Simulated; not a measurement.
LaCuSeO, response to strain

Take LaCuSeO (space group P4/nmm, No. 129; a = 4.016 Å, c = 8.637 Å) as the base. Axes: x, y, z lie along a, b, c of the conventional cell.

Strains are applied to the cell and any free atomic positions relax; under stress the whole cell relaxes.

Calculations: DFT with PBEsol, PAW potentials and a 420 eV plane-wave cutoff, scalar-relativistic without spin-orbit coupling.

Notes on the quantities. energy relative to the base: free energy F.

```json
[
 {"case": "base", "band gap": "1.42 eV", "volume per atom": "17.41 Å³", "energy relative to the base": "0 meV/atom", "space group": "P4/nmm (No. 129)"},
 {"case": "uniaxial strain ε_xx = −0.87 %", "band gap": "1.39 eV", "volume per atom": "17.26 Å³", "energy relative to the base": "+0.7 meV/atom", "space group": "Pmmn (No. 59)"},
 {"case": "uniaxial strain ε_zz = +1.46 %", "band gap": "1.44 eV", "volume per atom": "17.67 Å³", "energy relative to the base": "+1.1 meV/atom", "space group": "P4/nmm (No. 129)"},
 {"case": "uniaxial stress, 0.5 GPa compression along x", "band gap": "1.41 eV", "volume per atom": "17.39 Å³", "energy relative to the base": "+0.1 meV/atom", "space group": "Pmmn (No. 59)"}
]
```

Beyond what the load breaks, stability against distortions was not tested. No Hubbard U is applied. The final runs are not spin-polarised.
